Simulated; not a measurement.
Data:

End structure of monolayer 1T PbI2 under -2 % biaxial strain:

```xyz
3
Lattice="4.5702 0.0000 0.0000 -2.2851 3.9579 0.0000 0.0000 0.0000 23.0000" Properties=species:S:1:pos:R:3 pbc="T T T"
Pb     0.0000     0.0000    11.5001
I      0.0000     2.6386    13.4166
I      2.2851     1.3193     9.5833
```

Set-up: 3 atoms; mesh 9x9x1; 0.025 eV smearing; dipole correction on; all atoms relaxed; symmetry of the start imposed; no spin, no spin-orbit, no U.

Predict the highest filled level below the top vacuum level from PBE run with an electronic-structure code.

6.36 eV

What gap of the slab on its k-mesh does PBE give?

2.60 eV
